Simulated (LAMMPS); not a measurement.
Symmetric tilt boundaries about [001] in NiAl (CsCl type) at 0 K, each the lowest of many starting structures.

Computed with classical force field (static), pair style meam, file MoCoNiVFeAlCr_2nn.meam; code LAMMPS.

```csv
rotation (°),energy,Σ,excess volume,plane
22.6,1.03 J/m²,13,0.24 Å,(510)
53.1,1.12 J/m²,5,0.37 Å,(210)
67.4,1.12 J/m²,13,(withheld),(320)
73.7,1.02 J/m²,(withheld),0.25 Å,(withheld)
```

Problem. Fill in the missing entries.

Solution. 
- 67.4, excess volume: 0.28 Å
- 73.7, Σ: 25
- 73.7, plane: (430)

Caution: for some boundaries under three starts reached the lowest energy, so a lower structure may have been missed.
